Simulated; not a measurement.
Given:

```
CELL_PARAMETERS angstrom
      0.00000     3.08878     3.08878
      3.08878     0.00000     3.08878
      3.08878     3.08878     0.00000
ATOMIC_POSITIONS crystal
  Al 0.00000 0.00000 0.00000
  Sb 0.75000 0.75000 0.75000
```

These are r2SCAN with spin-orbit coupling, rigid bands (plane waves, PAW) values and carry that method's errors. Cell: cell and atoms relaxed with r2SCAN.

Predict the electron conductivity mass (n e² τ/σ) at 300 K, by direction if it differs.

0.35 mₑ.

Predict the hole conductivity mass (n e² τ/σ) at 300 K, by direction if it differs.

0.39 mₑ.

And the band gap?

1.30 eV at this level; semilocal functionals usually fall short of the measured gap.

Rigid bands, one relaxation time for all states, no polarons.
